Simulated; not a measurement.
Starting geometry of a relaxation of a model of amorphous Hf35O72 on silicon (001), as a machine-learned potential (CHGNet) left it. It is a model cell: composition and starting density were chosen by hand.

```
Hf35O72Si64
1.0
   10.94000     0.00000     0.00000
    0.00000    10.94000     0.00000
    0.00000     0.00000    23.92632
Si Hf O
64 35 72
Cartesian
 10.22124   0.69895   0.47097
  1.90623   3.33073   0.16842
  0.20580   5.11506   0.39399
  2.33318   8.30929   0.36703
  5.02500   0.03233   0.08805
  7.72734   2.81076   0.16222
  5.35393   5.07712   0.50520
  7.96685   8.21485   0.15375
  1.19711   1.50700   1.52770
  3.67161   4.02669   1.69322
  1.13000   6.83859   1.73128
  3.88775   9.55965   1.58385
  6.58022   1.26403   1.50951
  9.32766   4.12531   1.52631
  6.62172   6.82119   1.48975
  9.35360   9.65646   1.42596
 10.71970   2.80645   2.93131
  2.55454   0.06886   2.92368
 10.69394   8.32303   2.91954
  2.53980   5.53853   3.07085
  5.24629   2.68916   2.93236
  8.02500  10.93741   2.89056
  5.30336   8.20438   2.91853
  8.02218   5.53100   2.91659
  1.13636   4.17862   4.37014
  3.94127   1.37704   4.34488
  1.17926   9.66051   4.29822
  3.95456   6.89675   4.35679
  6.65843   4.13563   4.29609
  9.37538   1.42727   4.29386
  6.69263   9.58459   4.29250
  9.36355   6.93433   4.31396
 10.78739   0.12591   5.66348
  2.58293   2.82443   5.66219
 10.73490   5.58998   5.71138
  2.58604   8.28563   5.68886
  5.39690   0.03795   5.68544
  8.06286   2.81085   5.69166
  5.32123   5.51864   5.69487
  8.04115   8.28864   5.72786
  1.23797   1.49149   7.02072
  3.92597   4.18930   7.05434
  1.17940   6.94823   7.06898
  4.08551   9.57677   7.02587
  6.76826   1.43218   7.10363
  9.41508   4.21315   7.09729
  6.66457   6.86871   7.10133
  9.43658   9.75474   7.07913
  0.00637   2.96037   8.42276
  2.72559   0.10937   8.21718
 10.80911   8.40584   8.43319
  2.60909   5.61684   8.43817
  5.33620   2.81881   8.34839
  8.18637   0.18051   8.61393
  5.42296   8.26703   8.58079
  8.02658   5.53497   8.48820
  1.32392   4.31708   9.90722
  4.19222   1.24447   9.62929
  1.50636   9.66981   9.54478
  3.73398   7.10782   9.86185
  6.46664   4.25038   9.77871
  9.74727   1.61259   9.84903
  7.37890   9.23321   9.83994
  8.93309   7.48365   9.43130
 10.54108   6.18737  12.95359
  3.12120   1.06294  17.00300
  2.13351   2.80788  19.90045
  5.78541   0.28163  15.24140
  7.05412   9.52485  21.94259
 10.04415   2.14343  21.97225
  5.16237   6.32052  18.35010
  1.55851   8.67400  12.05413
  7.76993   0.30596  18.61252
  8.87715   9.22244  12.82101
  0.66086   7.70389  22.24956
  1.77919   0.52229  22.91722
  4.23434   3.06392  22.63044
 10.24995   2.81539  18.64659
  0.88994   3.01792  14.50528
  3.84782   8.49361  15.01178
  5.79369   5.03458  14.89454
  0.07476   7.83475  16.23716
  9.38550   0.14073  15.30337
  7.16705   8.29731  16.25439
  0.68733   6.17133  18.93419
  1.34279   1.78663  11.37756
  5.40285   3.09728  17.71971
  8.62822   6.51787  22.07908
  4.54404   0.17121  20.37745
  0.10439  10.50064  18.24767
  8.71626   7.81259  19.17079
  7.12405   3.25050  20.53603
  8.52753   3.23697  15.46516
  3.19079   5.42448  12.87788
  2.39329   4.66124  16.83164
  5.17473   2.41211  12.13016
  3.46395   6.11197  21.50337
  2.89069   8.51785  18.09822
  8.68941   3.67726  12.19543
  8.91526   2.13171  20.06777
  4.84758   1.89627  16.14110
  0.26578   3.22414  20.64499
  2.86182   6.31740  18.25334
  3.82332  10.57059  15.75038
  3.87296   1.18508  23.45061
  1.23198  10.52332  11.05410
  0.72450   6.00208  16.83286
  0.70799   8.27482  18.43415
  1.03061   4.15845  18.51033
  9.42493   3.75983  17.14569
  4.69768   3.97021  13.35218
  4.66195   6.81041  20.16713
  6.72946   3.82943  16.30265
 10.49313   8.21128  12.22546
  6.91770  10.32739  17.08059
  9.11504   8.02761  17.11562
  7.49504   4.04585  13.85996
  9.68351   6.08228  19.13225
  5.96552   4.53976  19.08719
  1.51364   6.48673  20.77053
  7.44957   9.51979  11.54189
  4.50271   4.95417  16.65427
  4.43607   1.07237  18.59326
  2.86049   1.24434  21.02925
  5.45983   2.30124  21.18338
  4.63492   5.25889  22.88806
  3.75961   9.47766  19.66449
  4.60934   7.98371  17.08849
 10.52908   6.00770  22.92766
  9.27458   9.84848  19.20305
  5.30962  10.37465  22.38271
  2.83746   9.07710  13.42678
  6.63433  10.58135  20.17020
  2.13191   8.22737  16.09703
 10.18933   7.12867  14.61651
  7.69490   1.33557  15.36266
  6.92612   2.13932  18.64693
 10.22602   1.99089  15.18283
  6.86721   3.33409  11.25815
  2.77070   7.36976  22.89701
 10.19005   4.20526  13.86451
  9.81873  10.82531  13.41479
  5.51529   1.03975  13.43690
  7.86084   4.95492  21.20487
  6.91343   7.37042  18.21877
  0.87621   1.45130  18.72146
 10.80704   9.99015  16.31531
  2.58228   8.40832  10.27853
  6.32579   3.80178  23.74038
  7.46723   7.90261  20.88241
  2.12584   4.66400  14.74344
  3.49258   1.74643  11.18919
  9.97028   7.82555  21.10102
  4.23567   6.49789  14.28394
  8.34601   9.29864  14.81659
  1.60036   1.69433  13.30698
  1.91993   2.55857  16.20630
  1.80460   3.90699  11.53244
  3.33531   3.24007  18.21628
  3.17468   4.08024  21.06368
 10.03878   2.21243  11.53303
  1.54138   6.59245  12.63594
  1.44107   9.43463  23.25588
  9.53421   0.95791  17.63767
  9.12261   5.49292  11.79677
  6.87746   6.56571  15.37462
  8.03476   2.47341  22.41994
  0.23870   0.58607  21.64224
  5.78516   9.18425  14.89662
  2.11379  10.40844  17.79283
  4.00227   6.34843  11.34653
```

Method: PBE, scalar-relativistic without spin-orbit coupling (plane waves to 420 eV, PAW). Sampling: the zone centre alone; Fermi-Dirac width 0.05 eV; no spin polarisation. The cell may change along c alone.

Neighbours within Si-Si 2.60 Å, Si-Hf 2.89 Å, Si-O 2.12 Å, Hf-Hf 3.34 Å, Hf-O 2.72 Å, O-O 1.58 Å count as bonded. Two cations that share two anions don't count as bonded, nor two that share one unless they lie closer than Si-Si 2.38 Å, Si-Hf 2.81 Å, Hf-Hf 3.25 Å.

Task: What does the relaxation do?

Result: The energy falls by 42 meV/atom in 50 steps, and the largest force component goes from 1.30 to 0.027 eV/Å. Self-consistency was reached. The volume changes by -2.2 %, to 2800.0 Å³ (the energy change holds a step of up to some meV/atom where a fresh plane-wave basis is taken at the new cell). Stress components of up to 1.2 GPa stay. Mean coordination at one set of cut-offs (metal atoms count anions alone where O, N, F or Cl are present; crystal and film together): Si 3.92 to 3.98, Hf 5.49 to 5.57, O 2.92 to 2.94. A later run seeded with moments lost them.

Task: Which 12 atoms move most, and how (Å, apart from the cell's own change and a common shift)?

Result: 
```csv
atom,dx,dy,dz
O161,-1.25,0.55,-0.50
O168,0.42,-0.64,-0.90
O165,-0.42,0.81,0.64
O142,0.62,-0.89,-0.09
Si60,0.69,-0.82,-0.17
O153,-0.05,0.64,0.81
Si2,-0.74,-0.44,-0.51
Hf99,-0.46,0.72,-0.22
O139,-0.57,0.66,-0.06
Hf74,0.05,-0.87,0.04
O100,0.01,0.86,-0.01
Hf69,0.77,0.25,-0.07
```
